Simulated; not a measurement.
AlSb (F-43m), PBEsol with spin-orbit coupling, rigid bands run with an electronic-structure code: Condition of this run: hydrostatic pressure -2 GPa (the target of the relaxation). band gap 0.96 eV, N_c = 2.92e19 cm⁻³ and N_v = 1.25e19 cm⁻³ at 300 K, conductivity masses of 0.230 mₑ (electrons) and 0.409 mₑ (holes). Take k_BT = 0.02585 eV.

**Question.** Find the intrinsic carrier density and the intrinsic Fermi level.

**Answer.** n_i = √(N_c N_v) exp(−E_g/2k_BT) = 1.91e19 × exp(−0.9578/(2 × 0.02585)) = 1.7e11 cm⁻³, with the gap taken to four figures, 0.9578 eV. The level lies (k_BT/2) ln(N_v/N_c) = -11 meV from mid-gap (positive towards the conduction band). Each 0.1 eV added to the gap lowers n_i by a factor of 6.9.

**Question.** What thermal injection velocity √(2k_BT/πm) limits a ballistic channel?

**Answer.** 1.12e7 cm/s for electrons and 8.41e6 cm/s for holes, a ratio of √(m_h/m_e) = 1.33, for dilute carriers.

**Question.** What built-in voltage has an abrupt junction with N_A = 1e16 and N_D = 1e17 cm⁻³, all dopants ionised?

**Answer.** V_bi = E_g/e − (k_BT/e) ln(N_c N_v/(N_A N_D)) = 0.96 − 0.02585 × 12.81 = 0.63 V. It follows the computed gap one for one.

Rigid, parabolic bands with the computed gap; masses take one relaxation time for all states.
